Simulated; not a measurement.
Al_N (an ideal free-standing model of monolayer AlN host)

Calculation: PBE, PAW (plane waves to 420 eV). Cell: 32 sites, 4×4×1 repeats of a cell of 2 atoms; final energies on a 2×2×1 Γ-centred mesh. Site at the start: the N site. Finite-size and sampling errors can reach tenths of an eV here.  Spin–orbit coupling is left out. Each state is the lowest found from its start.

Formation energies E_f are those of the neutral cell. Chemical conditions: Al-rich (Δμ(Al) = 0.00 eV, Δμ(N) = -1.72 eV; only phases computed here count, gases as isolated molecules at 0 K); N-rich (Δμ(Al) = -1.72 eV, Δμ(N) = 0.00 eV; only phases computed here count, gases as isolated molecules at 0 K). Reference phases: Al: fcc Al, N: N2 molecule in a box.

In at least one state atoms left their starting sites on relaxation (a large move, or an atom on the emptied site), so the name describes the start.

| charge | moment (μB) | point group | largest move off a lattice site (Å) | E_f, Al-rich (eV) | E_f, N-rich (eV) | above the lowest spin state (eV) |
|---|---|---|---|---|---|---|
| 0 | 2.0 | C3v | 2.44 | 3.82 | 7.25 | 0.00 |
| 0 | not spin-polarised | – | 2.52 | 3.82 | 7.25 | 0.00 |

Point groups are those of the whole cell at tolerances of 0.03 and 0.1 Å ("near" where only the looser one holds); none is given for unsettled states.

All states together cost about 100 core-minutes (a rough figure).
